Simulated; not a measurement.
Checking a run of the unnamed code on a (001) slab of TiS2 (cut from a parent of space group no. 164; 6 atoms in the cell). The aim is a self-consistent single point with DFT, revPBE, plane waves, PAW files made with PBE.

Cell that was meant: a = 3.4032 Å, b = 3.4032 Å, c = 20.5500 Å, α = 90.00°, β = 90.00°, γ = 120.00°.

Part of the input:

```yaml
  occupations:
    method: cold
    width: 0.2
  convergence:
    dr2_threshold: 1.0e-02 eV
output:
  forces: true
  eigenvalues: true
```

Output, abridged:

```
   [... lines left out ...]
PAW frozen core: S, regenerated for the run's functional, and the local potential with it
Initial density: superposition of atomic densities (neutral atoms: chi_scale 0, normalization atom)
Initial wavefunctions: pseudopotential atomic-orbital guess
Eigensolver: davidson
Functional: x = revpbe(κ = 1.245, μ = 0.2195149727645171), c = pbe(β = 0.06672455060314922)
SCF iter   1: F=—  HF=-8633.256065 eV  |F-HF|=—  |Δ(HF+E_count)|=         —  Δρ=5.45e-2  dr2=7.89e0  ethr=3.10e-3  ⟨swp⟩=7.2  Hψ=2490  notcnv=0
all-band conjugate gradients solve this SCF's bands
preconditioner: auto → Resta (q_TF=auto, 2.140 Å⁻¹)
   [... lines left out ...]
SCF iter   7: F=-8631.500280 eV  HF=-8631.500798 eV  |F-HF|=5.18e-4  |Δ(HF+E_count)|=   9.40e-4  S|Δr|=    0.00e0  Δρ=2.93e-4  dr2=6.27e-4  ethr=1.15e-5  ⟨swp⟩=11.5  Hψ=2907  notcnv=0
solved again in the potential of the output density, not every published eigenvalue holds within its bar: 477 eigenvalues moved, the lowest at band 0 …
SCF 1 converged in 7 iterations: F = -8631.500280 eV  dr2 = 6.27e-4
Stability not checked (fill_not_monotonic)
Free energy (F): -8631.500280 eV
Internal energy: -8631.496604 eV  (E = F + TS)
E sigma→0 (E₀):  -8631.499055 eV
Entropy (-TS):   -0.003676 eV (-0.613 meV/atom)
Fermi energy:    1.814049 eV
--- Forces (eV/Å), atoms counted from 1 ---
  atom   1  Ti     0.00000000    -0.00000000    -0.00713203
  atom   2  Ti     0.00000000     0.00000000     0.00713203
  atom   3  S      0.00000000    -0.00000000    -0.08043207
   [... lines left out ...]
  atom   6  S      0.00000000     0.00000000     0.08043207
--- Stress (GPa, compression-positive) ---
        1.372630       0.000000       0.000000
        0.000000       1.372630      -0.000000
        0.000000      -0.000000       1.244027
  P = ⅓ Tr σ = 1.3298 GPa (13.298 kbar)
  The stress holds the Pulay correction. Without it, at fixed plane waves, as pw.x and ABINIT print it: P = 1.3113 GPa
```

Task: Can these results be used? Check the input.

Result: The run is not sound. The fault is a convergence threshold that is too loose. A loop that stops early leaves an energy error of second order in the density error, but errors of first order in forces and stress. To fix it, tighten the threshold. The run converged in 7 iterations without an error; against the sound input the free energy is nearly the same (within 1 meV/atom) and the largest force goes from 0.159 to 0.151 eV/Å.

The sound input it was made from differs as follows (other fixes are possible):
```diff
-  convergence:
-    dr2_threshold: 1.0e-02 eV
```

With that input, the run converged in 10 iterations: free energy E − TS (on the zero of these files) -8631.5008 eV; Fermi level (on the code's own zero) 1.82 eV; pressure averaged over the cell with its vacuum 1.35 GPa; largest force (vector length) 0.159 eV/Å (DFT, revPBE, plane waves, PAW files made with PBE).

On the sound input: the starting cell has typed, rounded lattice constants, without a prior relaxation at this level. The slab is cut from that crystal, and its faces are unrelaxed. Its lattice was rescaled in the plane by a random factor within 2.5 % of one. Spin polarisation is off, so a magnetic state, if there is one, cannot be reached.

Keys are those of the unnamed code.
